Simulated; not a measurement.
```
CELL_PARAMETERS angstrom
      8.87642     0.00007    -0.00011
      0.00007     8.87899     0.00001
     -0.00011     0.00001     8.87809
ATOMIC_POSITIONS crystal
  Al 0.49899 0.00197 0.00128
  Al 0.75144 0.25027 0.00251
  Al 0.75211 0.00189 0.24985
  Al 0.00107 0.00105 0.00021
  Al 0.24868 0.25121 0.00028
  Al 0.49803 0.49838 0.00157
  Ga 0.75234 0.74962 0.00185
  Ga 0.24776 0.00107 0.24929
  Al 0.50059 0.25186 0.24906
  Al 0.75146 0.49826 0.25088
  Ga 0.49957 0.00092 0.49890
  Al 0.75227 0.25124 0.49732
  Ga 0.75310 0.00096 0.75000
  Al 0.00180 0.49877 0.00121
  Al 0.24761 0.74886 0.99966
  Al 0.99953 0.25110 0.25009
  Al 0.24862 0.49889 0.24991
  Ga 0.49961 0.74816 0.25015
  Al 0.00037 0.00038 0.49969
  Al 0.24768 0.25169 0.49982
  Al 0.49892 0.49872 0.49829
  Al 0.75283 0.74891 0.49834
  Al 0.24714 0.00039 0.75084
  Ga 0.49791 0.25106 0.75092
  Ga 0.75219 0.49885 0.74916
  Al 0.00031 0.74892 0.25068
  Al 0.00115 0.49979 0.49888
  Al 0.24731 0.74816 0.50029
  Al 0.00187 0.25028 0.74997
  Al 0.24777 0.49970 0.75002
  Ga 0.49742 0.74874 0.74997
  Al 0.00257 0.74985 0.74917
  N  0.62519 0.12530 0.12580
  N  0.87583 0.37551 0.12574
  N  0.87637 0.12556 0.37463
  N  0.12086 0.12988 0.12189
  N  0.37370 0.37459 0.12545
  N  0.62567 0.61696 0.12528
  N  0.88002 0.87904 0.12900
  N  0.37408 0.13286 0.37410
  N  0.62546 0.37498 0.37464
  N  0.87588 0.62350 0.37419
  N  0.62894 0.12977 0.62189
  N  0.88006 0.37104 0.62076
  N  0.87938 0.12949 0.87881
  N  0.12476 0.62465 0.12593
  N  0.37408 0.87439 0.11890
  N  0.12408 0.37497 0.37411
  N  0.37018 0.62141 0.37811
  N  0.63215 0.87502 0.37410
  N  0.12488 0.12519 0.62466
  N  0.37053 0.37889 0.62201
  N  0.62505 0.62467 0.61782
  N  0.87938 0.87107 0.62188
  N  0.37008 0.12204 0.87857
  N  0.62539 0.37504 0.88209
  N  0.88330 0.62494 0.87490
  N  0.12173 0.87156 0.37806
  N  0.12439 0.62383 0.62505
  N  0.36682 0.87556 0.62426
  N  0.12513 0.37499 0.87488
  N  0.37044 0.62003 0.87888
  N  0.62214 0.87828 0.87821
  N  0.12402 0.87503 0.87540
```

The mixing enthalpy is taken against the end members in the zinc blende type (which need not be the stable form of AlN and GaN), relaxed in the same cell and mesh.

Method: PBE (plane waves to 420 eV, PAW). Spin–orbit coupling is left out; PBE gaps are too small against experiment. Its k-point mesh 2×2×2 shifted by 0.5, 0.5, 0.5, Fermi–Dirac width 0.01 eV.

**Question.** Give the composition and order of this alloy cell, and its volume, bond lengths, mixing enthalpy and gap.

**Answer.** A 64-atom cell of (Al,Ga)N started in the zinc blende structure, site fractions Al 0.750, Ga 0.250, short-range order +0.06 in the first shell of the mixed sites (0 is random, a negative value favours unlike neighbours), space group P1 at the end.
```
Property                                                                                                Value
----------------------------------------------------------  -------------------------------------------------
volume per atom                                                                                      10.93 Å³
Al–N bonds                                                       1.909 Å on average, from 1.893 to 1.920 (96)
Ga–N bonds                                                       1.964 Å on average, from 1.954 to 1.971 (32)
mixing enthalpy per site of the mixed sublattice                                                        4 meV
departure of the mean lattice parameter from Vegard's line  under 0.15 %, inside the noise of the relaxations
PBE gap over the mesh and listed points off it                                                        3.23 eV
```
